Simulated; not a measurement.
System: Hg (R-3m, No. 166, 1 atoms in the cell). Method: PBE-D4 (plane waves, PAW).

Run with plane-wave cutoff 520 eV, 20×20×20 k mesh, Fermi–Dirac smearing 0.05 eV, scalar-relativistic PAW data made under PBE.

Energies at three volumes about the minimum:

```
V (Å³/atom)  E − E_lowest (meV/atom)
-----------  -----------------------
24.805                          0.71
25.312                          0.00
25.818                          0.54
```

Problem. Fit a parabola by hand: where is the minimum, and what is the bulk modulus?

Solution. Slopes: (0.00 − 0.71)/(25.312 − 24.805) = -1.400 and (0.54 − 0.00)/(25.818 − 25.312) = 1.067 meV/Å³. Curvature E″ = 2 × (1.067 − (-1.400))/(25.818 − 24.805) = 4.871 meV/Å⁶. From the middle of the first interval, the slope vanishes at V0 = 25.0585 − (-1.400)/4.871 = 25.346 Å³/atom. B = V0 E″ = 25.346 × 4.871 meV/Å³ × 0.1602 GPa per meV/Å³ = 19.8 GPa. The full Birch–Murnaghan fit to all volumes gives V0 = 25.325 Å³/atom and B0 = 19.8 GPa.

Shape and atoms are relaxed at each volume.

Note: the relaxation could not lower the start's symmetry, so the cell can be a saddle point above a distorted one; the bulk modulus comes from volumes at which shape and atoms were relaxed.

The program is a code for electronic structure.
